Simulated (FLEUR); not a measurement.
Input and output of a self-consistent single point for a sheet of TiSe2 (3 atoms in the cell) (FLEUR).

Computed with FLEUR with PBE, all-electron FLAPW (FLEUR, film geometry), scalar-relativistic valence.

The change in words: lattice scaled in the plane by 0.98; dVac: 11.98 bohr → 11.92 bohr; dTilda: 14.48 bohr → 14.42 bohr. Reference geometry:
```
CELL_PARAMETERS angstrom
      3.61602     0.00000     0.00000
     -1.80801     3.13156     0.00000
      0.00000     0.00000    16.94002
ATOMIC_POSITIONS crystal
  Ti 0.01878 0.00239 0.49714
  Se 0.34352 0.64962 0.58734
  Se 0.63770 0.34799 0.41552
```

Reference input (self-consistent single point, DFT, PBE, all-electron FLAPW (FLEUR, film geometry), scalar-relativistic valence): Kmax = 3.9 1/bohr; GmaxXC = 11.7 1/bohr; xcFunctional = pbe; jspins = 1; l_soc = F; mode = gauss; fermiSmearingEnergy = 0.00183747 Htr; mesh (inpgen div1-3) = 6 6 1; inpgen gamma flag = true; Gmax = 11.7 1/bohr; numbands = 0; maxIterBroyd = 25. This run's input differs from it in these lines:

```diff
@@ -3,4 +3,4 @@
 &input film=t /
-6.8332822475 0.0000003667 0.0000000000
--3.4166414413 5.9177958342 0.0000000000
+6.6966172075 0.0000003776 0.0000000000
+-3.3483089307 5.7994404323 0.0000000000
 0.0000000000 0.0000000000 14.5005266139 11.5005266139
@@ -42,6 +42,6 @@
       <xi:include xmlns:xi="http://www.w3.org/2001/XInclude" href="sym.xml"> </xi:include>
-      <filmLattice scale="1.0" dVac="11.9800" dTilda="14.4800">
+      <filmLattice scale="1.0" dVac="11.9200" dTilda="14.4200">
          <bravaisMatrixFilm>
-            <row-1>    6.8332822474999997     0.0000003667000000</row-1>
-            <row-2>   -3.4166414412999999     5.9177958341999997</row-2>
+            <row-1>    6.6966172075000001     0.0000003776000000</row-1>
+            <row-2>   -3.3483089307000000     5.7994404322999999</row-2>
          </bravaisMatrixFilm>
```

Output (repeated stretches shortened):

```
 Iteration:     1   Distance:       8.20108764 me/bohr^3
 Iteration:     2   Distance:       7.45460646 me/bohr^3
 Iteration:     3   Distance:       4.54640755 me/bohr^3
 Iteration:     4   Distance:       4.74386594 me/bohr^3
 Iteration:     5   Distance:       1.33315425 me/bohr^3
   [... 27 lines left out ...]
 Iteration:    33   Distance:       0.00003603 me/bohr^3
 Iteration:    34   Distance:       0.00002155 me/bohr^3
 Iteration:    35   Distance:       0.00001039 me/bohr^3
 Iteration:    36   Distance:       0.00000424 me/bohr^3
 Reset of history
 Run finished successfully
 Stop message:
   Structural relaxation: new displacements generated

[file out, last iteration]
             iter=     37
[...]
          vacuum :                            -0.0013347157
 9990nmzxy=  100
 9992nmzdiff=  153
 9992nmzdiff=  153
          vacuum :                            -0.0142598155
          total density-effective poten   -9.1882429338E+03
          vacuum :                            -0.0123668516
          total charge density-energy d   -2.1835009877E+02
 Updated energy parameters for spin:           1
[...]
 fermi energy and band-weighting factors:
    0.156562    0.231276

[...]
FERMIE:
          first approx. to ef    (T=0)  :  -0.200936 htr   (energy of the highest occ. eigenvalue)
          number of occ. states  (T=0)  :        440
   [... lines left out ...]
          total moment                 =     0.00000
 Direct bandgap for spin            1 :    1.8699619990479865E-003  Htr
 ---->    free energy=                     -5714.3956503506 htr
   [... lines left out ...]
 TOTAL FORCE FOR ATOM TYPE=  1  X=  0.118   Y=  0.014   Z= -0.137
                       FX_TOT=-0.010044 FY_TOT=-0.003046 FZ_TOT= 0.023125
 TOTAL FORCE FOR ATOM TYPE=  2  X=  3.474   Y= -2.032   Z=  2.750
                       FX_TOT=-0.008839 FY_TOT= 0.005916 FZ_TOT= 0.012202
 TOTAL FORCE FOR ATOM TYPE=  3  X= -3.591   Y=  2.018   Z= -2.750
                       FX_TOT= 0.018907 FY_TOT=-0.002866 FZ_TOT=-0.035442
```

The run converged in 36 iterations. FLEUR gives forces in its relaxation mode, with a further iteration, so its stop message speaks of a relaxation. Against the reference run the total energy rises by 15.2 meV/atom.

The starting cell was generated: these elements placed on a structure prototype, without a prior relaxation; it need not be a known phase or ordering of this composition. Its atoms were displaced at random. For this run, on top of that: lattice scaled in the plane by 0.98. Spin polarisation is off, so a magnetic state, if there is one, cannot be reached. Values depend on the basis (sphere radii, cutoffs, local orbitals), which need not be converged. The log's line on a gap gives a spacing of levels on this mesh, which the program prints for metals too.

Cost on one core of a shared machine: roughly 5 min.
